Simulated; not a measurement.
We look at the energy of configuration A over configuration B. The value is E(A) − E(B).

A: a supercell of 32 sites of Ni (fcc, Fm-3m) with H off the lattice sites (4 Ni at 1.61 Å); spin state with PBE: parallel moments, net moment 19.4 μB a cell.

B: a supercell of 32 sites of Ni (fcc, Fm-3m) with H off the lattice sites (6 Ni at 1.79 Å); spin state with PBE: parallel moments, net moment 19.5 μB a cell.

The program with PAW potentials; structures come from PBE relaxations, nuclei static, no net charge. The program runs with its PAW set soft_1. Other levels take these structures. The lattices are those relaxed with PBE, so at other levels the solids can be strained, which adds to the spread. Larger cells are relaxed from a start prepared with the learned potential CHGNet, on a coarser mesh till forces fall under 0.03 eV/Å, which some starts already meet. A dispersion term (D3(BJ), or D4 for r2SCAN) was computed beside these levels and is taken off wherever the name lacks it. Spin states are those reached from the starting moments, not proven ground states. Cell A has symmetry P-43m and got no random move, so less symmetric positions, which may lie lower, weren't tried. Cell B has symmetry Pm-3m and got no random move, so less symmetric positions, which may lie lower, weren't tried.

Levels: PBE, PBE+D3(BJ), LDA, PBEsol, RPBE.

Question: Say for each level which of the two is the more stable.

Answer: B: PBE (0.26), PBE+D3(BJ) (0.26), LDA (0.22), PBEsol (0.26), RPBE (0.27) (values in eV; within 0.05 eV of zero counts as too close to call). The levels span 0.05 eV, from LDA (0.22) to RPBE (0.27).
